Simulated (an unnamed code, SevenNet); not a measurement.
For ZrGe₂ (Cmcm, No. 63; start mp-2430), the machine-learned potential SevenNet-l3i5 (trained on PBE and PBE+U data) gives:

```
Quantity                     Value
------------------  --------------
volume per atom      18.56 Å³/atom
formation enthalpy  -0.601 eV/atom
```

What does LDA (plane waves, PAW; the unnamed code) give for the same quantities?


- equilibrium volume per atom: 17.35 Å³/atom (decreases by 6.5 %)
- formation enthalpy: -0.713 eV/atom (moves by -0.112 eV/atom)

Changes are worked out from the printed values.

Unless a cell is named, each level is at its own relaxed cell (SevenNet-l3i5 18.56, LDA 17.35 Å³/atom).

Caveats: the relaxation could not lower the start's symmetry, so the cell can be a saddle point above a distorted one (SevenNet-l3i5, LDA). The unnamed code's density-functional and Hartree–Fock values are scalar-relativistic unless marked +SOC, with PAW data made under PBE.

A start named mp-… is a Materials Project structure, which can be a computed phase never made.
